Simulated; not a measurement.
Consider interstitial Zn in silicon, charge state +2. The step: Zn moves alone to another site; the atom moves 2.36 Å along (0.25, -0.25, -0.25) of the unit cell; the moving atom starts with neighbours 4 Si at 2.48, 6 Si at 2.78 Å and ends with 4 Si at 2.48, 6 Si at 2.78 Å. A PBE band (plane-wave PAW, a 2×2×2 k-point mesh shifted by half a step, 64 host sites, 22 SCF runs with any check of the saddle's order, static, no finite-size correction) gives a forward barrier of 0.36 eV. The saddle point's order was not checked, and it lies on a symmetry element of the cell, where a band can be held. The charge state is imposed; whether it is stable for some Fermi level was not computed. Sites that were not tried may lie lower.

Single points at the band's start and saddle point can refine it. Rough cost of one point, in units of the band's mean SCF on the same machine:

```
Level                                                          Cost of one point
-------------------------------------------------------------  -----------------
PBE, a 3×3×3 k-point mesh shifted by half a step                         about 4
r2SCAN at 500 eV, a 2×2×2 k-point mesh shifted by half a step            about 2
```

Which of these move the barrier by more than 0.1 eV, and how far does each move it?

Not one does. PBE, a 3×3×3 k-point mesh shifted by half a step: 0.00 eV; r2SCAN at 500 eV, a 2×2×2 k-point mesh shifted by half a step: -0.04 eV. Each functional is compared with PBE at the same k-points.

The program is a code for electronic structure.
